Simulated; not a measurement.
A 64-atom cell of As on the Si site + C on the Si site in silicon, charge +1, off equilibrium (a step of a relaxation). All values below come from PBE, PAW (plane waves to 420 eV). 2×2×2 shifted k-points, no spin polarisation. The relaxation began from host sites, with small random moves.

```
64
Lattice="10.940 0.000 0.000 0.000 10.940 0.000 0.000 0.000 10.940" Properties=species:S:1:pos:R:3 pbc="T T T"
As     0.039     0.039    -0.023
Si    -0.018     2.786     2.710
C      1.313     1.371     1.342
Si     1.368     4.107     4.110
Si     2.708    -0.029     2.780
Si     2.681     2.715     0.016
Si     4.109     1.366     4.096
Si     4.099     4.109     1.373
Si     0.003     0.008     5.470
Si    -0.003     2.743     8.209
Si     1.369     1.376     6.841
Si     1.375     4.107     9.574
Si     2.729    -0.006     8.207
Si     2.739     2.730     5.463
Si     4.102     1.374     9.567
Si     4.107     4.097     6.833
Si    -0.007     5.471    -0.006
Si     0.006     8.210     2.731
Si     1.364     6.836     1.360
Si     1.360     9.569     4.098
Si     2.738     5.476     2.741
Si     2.728     8.206     0.006
Si     4.111     6.840     4.106
Si     4.109     9.579     1.369
Si    -0.008     5.469     5.466
Si     0.002     8.213     8.209
Si     1.368     6.846     6.835
Si     1.364     9.630     9.554
Si     2.728     5.465     8.202
Si     2.728     8.209     5.466
Si     4.096     6.843     9.569
Si     4.099     9.578     6.831
Si     5.462    -0.003    -0.002
Si     5.465     2.728     2.734
Si     6.834     1.372     1.374
Si     6.834     4.100     4.095
Si     8.204     0.008     2.731
Si     8.209     2.729    -0.006
Si     9.576     1.366     4.111
Si     9.580     4.099     1.364
Si     5.476     0.002     5.476
Si     5.463     2.729     8.207
Si     6.836     1.376     6.835
Si     6.833     4.110     9.575
Si     8.201     0.008     8.202
Si     8.206     2.727     5.465
Si     9.562     1.425     9.587
Si     9.570     4.110     6.834
Si     5.479     5.470     0.000
Si     5.472     8.211     2.742
Si     6.842     6.830     1.365
Si     6.842     9.565     4.103
Si     8.206     5.461     2.737
Si     8.207     8.196    -0.001
Si     9.574     6.829     4.104
Si     9.563     9.607     1.416
Si     5.467     5.478     5.473
Si     5.466     8.213     8.203
Si     6.830     6.841     6.836
Si     6.834     9.577     9.566
Si     8.214     5.471     8.205
Si     8.208     8.197     5.473
Si     9.573     6.837     9.582
Si     9.570     9.581     6.835
```

Task: Which atoms (counted from 1) feel the largest forces, and how much energy is released by the end of this relaxation?

Result: 
```tsv
atom	Fx	Fy	Fz	size (eV/Å)
As1	0.53	1.35	1.86	2.36
Si2	1.13	-1.82	-0.74	2.27
Si5	-0.67	1.24	-1.68	2.19
Si6	-0.81	-1.20	1.09	1.81
Si28	0.59	-1.15	-0.17	1.31
C3	0.60	0.51	0.33	0.85
```
Relaxation lowers the energy by 1.71 eV.
